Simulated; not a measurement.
Consider the energy of configuration A over configuration B. The value is E(A) − E(B).

Cell A: a slab of Si (diamond, Fd-3m) cut along (100), 59 atoms, rectangular cell of 11.50 × 7.67 Å (88.2 Å²), symmetry P1 within 0.02 Å, 11.3 Å thick under 16 Å of vacuum, in-plane vectors held at the crystal's; planes from bottom to top: H6 | Si6H6 | Si6 × 5 | H5 | H | HfCl | Cl3, its two faces unlike (dipole correction applied); added, foreign or displaced atoms, above the top plane and below the bottom plane and within the planes: two times SiH bound through Si to 3 Si at 2.35–2.40 Å; SiH bound through Si to 3 Si at 2.35–2.42 Å; 11 times H bound to 1 Si at 1.50 Å; three times H bound to 1 Si at 1.51 Å; HfCl3 bound through Hf to 1 Si at 2.65 Å; HCl with no bond to the solid; spin state with PBE: run without spin, k-point mesh 2×3×1.
```
CELL_PARAMETERS angstrom
     11.50062     0.00000     0.00000
      0.00000     7.66708     0.00000
      0.00000     0.00000    27.04735
ATOMIC_POSITIONS crystal
  Si 0.00259 0.97701 0.32704
  Si 0.33583 0.97796 0.32716
  Si 0.66893 0.97793 0.32719
  Si 0.00235 0.48707 0.32764
  Si 0.33575 0.48719 0.32799
  Si 0.66911 0.48756 0.32802
  Si 0.16908 0.02468 0.37464
  Si 0.50234 0.02539 0.37478
  Si 0.83591 0.02450 0.37455
  Si 0.16872 0.53820 0.37481
  Si 0.50240 0.53856 0.37504
  Si 0.83606 0.53813 0.37489
  Si 0.16867 0.28067 0.42105
  Si 0.50225 0.28117 0.42136
  Si 0.83625 0.28038 0.42102
  Si 0.16907 0.78100 0.42841
  Si 0.50227 0.78165 0.42851
  Si 0.83594 0.78107 0.42841
  Si 0.00239 0.27407 0.46996
  Si 0.33518 0.27441 0.46978
  Si 0.66955 0.27359 0.46962
  Si 0.00251 0.77585 0.47991
  Si 0.33569 0.77542 0.47999
  Si 0.66904 0.77480 0.47981
  Si 0.00361 0.03886 0.52567
  Si 0.33462 0.03958 0.52516
  Si 0.66884 0.03855 0.52513
  Si 0.00270 0.51125 0.52473
  Si 0.33526 0.51035 0.52492
  Si 0.66930 0.50960 0.52461
  Si 0.16964 0.12039 0.57094
  Si 0.50175 0.12089 0.56931
  Si 0.83563 0.12146 0.56928
  Si 0.16862 0.43374 0.57023
  Si 0.50250 0.43599 0.57078
  Si 0.83619 0.43454 0.56990
  H  0.17089 0.05089 0.62269
  H  0.50091 0.05140 0.62127
  H  0.83366 0.05305 0.62170
  H  0.16839 0.50643 0.62161
  H  0.83541 0.50394 0.62160
  H  0.00267 0.05660 0.27656
  H  0.00268 0.78385 0.31816
  H  0.33593 0.05758 0.27670
  H  0.33628 0.78481 0.31827
  H  0.66879 0.05765 0.27674
  H  0.66843 0.78477 0.31830
  H  0.00220 0.54669 0.27497
  H  0.00250 0.29082 0.32490
  H  0.33599 0.54699 0.27534
  H  0.33572 0.29098 0.32519
  H  0.66905 0.54714 0.27534
  H  0.66898 0.29132 0.32525
  Hf 0.50960 0.45348 0.66861
  Cl 0.67266 0.29604 0.69178
  Cl 0.52460 0.74606 0.68803
  Cl 0.33631 0.33056 0.69445
  H  0.92714 0.90258 0.64525
  Cl 0.99603 0.78286 0.66312
```

Cell B: a slab of Si (diamond, Fd-3m) cut along (100), 59 atoms, rectangular cell of 11.50 × 7.67 Å (88.2 Å²), symmetry P1 within 0.02 Å, 14.0 Å thick under 15 Å of vacuum, in-plane vectors held at the crystal's; planes from bottom to top: H6 | Si6H6 | Si6 × 5 | H6 | HfCl3 | Cl, its two faces unlike (dipole correction applied); added, foreign or displaced atoms, above the top plane and below the bottom plane and within the planes: two times Si2H2 bound through Si to 2 Si at 2.35 Å; HfSi2H2Cl4 bound through Si to 2 Si at 2.35 Å; three times H bound to 1 Si at 1.51 Å; nine times H bound to 1 Si at 1.50 Å; spin state with PBE: run without spin, k-point mesh 2×3×1.
```yaml
crystal:
  lattice:
    - [11.50062, 0.00000, 0.00000]
    - [0.00000, 7.66708, 0.00000]
    - [0.00000, 0.00000, 29.43882]
  atoms:
    - { symbol: Si, position: [0.99969, 0.02607, 0.30147] }
    - { symbol: Si, position: [0.33396, 0.93623, 0.30030] }
    - { symbol: Si, position: [0.66574, 0.02621, 0.30136] }
    - { symbol: Si, position: [0.99934, 0.53566, 0.30037] }
    - { symbol: Si, position: [0.33358, 0.44651, 0.30144] }
    - { symbol: Si, position: [0.66644, 0.53606, 0.30056] }
    - { symbol: Si, position: [0.16774, 0.97966, 0.34444] }
    - { symbol: Si, position: [0.49907, 0.98015, 0.34511] }
    - { symbol: Si, position: [0.83247, 0.97319, 0.34424] }
    - { symbol: Si, position: [0.16592, 0.49369, 0.34444] }
    - { symbol: Si, position: [0.50046, 0.49363, 0.34498] }
    - { symbol: Si, position: [0.83300, 0.48708, 0.34424] }
    - { symbol: Si, position: [0.16683, 0.23678, 0.38691] }
    - { symbol: Si, position: [0.49980, 0.23721, 0.38770] }
    - { symbol: Si, position: [0.83292, 0.23027, 0.38680] }
    - { symbol: Si, position: [0.16662, 0.73674, 0.39378] }
    - { symbol: Si, position: [0.49985, 0.73678, 0.39436] }
    - { symbol: Si, position: [0.83309, 0.73071, 0.39360] }
    - { symbol: Si, position: [0.99978, 0.23450, 0.43131] }
    - { symbol: Si, position: [0.33268, 0.24083, 0.43222] }
    - { symbol: Si, position: [0.66710, 0.23515, 0.43217] }
    - { symbol: Si, position: [0.99974, 0.73603, 0.44081] }
    - { symbol: Si, position: [0.33271, 0.73933, 0.44138] }
    - { symbol: Si, position: [0.66710, 0.73590, 0.44132] }
    - { symbol: Si, position: [0.99985, 0.00023, 0.48250] }
    - { symbol: Si, position: [0.33213, 0.00350, 0.48268] }
    - { symbol: Si, position: [0.66742, 0.99980, 0.48310] }
    - { symbol: Si, position: [0.99983, 0.47097, 0.48161] }
    - { symbol: Si, position: [0.33147, 0.47575, 0.48343] }
    - { symbol: Si, position: [0.66828, 0.47203, 0.48293] }
    - { symbol: Si, position: [0.16563, 0.08048, 0.52449] }
    - { symbol: Si, position: [0.49962, 0.07669, 0.52406] }
    - { symbol: Si, position: [0.83414, 0.07898, 0.52454] }
    - { symbol: Si, position: [0.16440, 0.39453, 0.52437] }
    - { symbol: Si, position: [0.49997, 0.38939, 0.52262] }
    - { symbol: Si, position: [0.83513, 0.39300, 0.52422] }
    - { symbol: H, position: [0.16485, 0.00842, 0.57186] }
    - { symbol: H, position: [0.49870, 0.00936, 0.57173] }
    - { symbol: H, position: [0.83560, 0.00689, 0.57190] }
    - { symbol: H, position: [0.16010, 0.46863, 0.57144] }
    - { symbol: H, position: [0.50108, 0.46217, 0.57073] }
    - { symbol: H, position: [0.83828, 0.46839, 0.57115] }
    - { symbol: H, position: [0.99840, 0.22238, 0.29897] }
    - { symbol: H, position: [0.00071, 0.96668, 0.25305] }
    - { symbol: H, position: [0.33515, 0.01801, 0.25420] }
    - { symbol: H, position: [0.33470, 0.74342, 0.29150] }
    - { symbol: H, position: [0.66638, 0.22247, 0.29909] }
    - { symbol: H, position: [0.66339, 0.96740, 0.25292] }
    - { symbol: H, position: [0.99798, 0.72864, 0.29172] }
    - { symbol: H, position: [0.00050, 0.45464, 0.25416] }
    - { symbol: H, position: [0.33467, 0.50591, 0.25303] }
    - { symbol: H, position: [0.33401, 0.25024, 0.29897] }
    - { symbol: H, position: [0.66741, 0.72915, 0.29199] }
    - { symbol: H, position: [0.66453, 0.45510, 0.25434] }
    - { symbol: Hf, position: [0.50169, 0.41768, 0.64994] }
    - { symbol: Cl, position: [0.50223, 0.40193, 0.72833] }
    - { symbol: Cl, position: [0.66945, 0.26614, 0.62994] }
    - { symbol: Cl, position: [0.50363, 0.71730, 0.63646] }
    - { symbol: Cl, position: [0.33162, 0.27152, 0.63020] }
```

Computed with an electronic-structure code (plane waves, PAW), the program's default PAW set, cutoff 420 eV, 500 eV for r2SCAN. The structures are at rest with PBE+D3(BJ), within the held lattices; other levels are single points on them. HSE06 runs on coarser k-point meshes, mended by the PBE difference between the two meshes. Neutral cells; Fermi-Dirac smearing of at most 0.05 eV in the solids, energies taken to zero width. The lattices are those relaxed with PBE+D3(BJ), so at other levels the solids can be strained, which adds to the spread. Larger cells are relaxed from a start prepared with the learned potential CHGNet, on a coarser mesh till forces fall under 0.03 eV/Å, which some starts already meet. A dispersion term (D3(BJ), or D4 for r2SCAN) was computed beside these levels and is taken off wherever the name lacks it. No zero-point or thermal terms. The structures are the rest points that the relaxations reached, not proven lowest. The runs are scalar-relativistic, without spin-orbit coupling. Values are for these cell sizes.

### Question
Estimate the value that r2SCAN returns for this input.

### Answer
1.71 eV for A less B, so B lies lower.

### Question
How does the value move with the functional?

### Answer
```tsv
Method	value (eV)	less r2SCAN
PBE	1.54	-0.17
PBE+D3(BJ)	1.42	-0.29
r2SCAN+D4	1.65	-0.06
HSE06	1.63	-0.08
```

The levels shown span 0.29 eV, from PBE+D3(BJ) (1.42) to r2SCAN (1.71).

The program is a code for electronic structure.
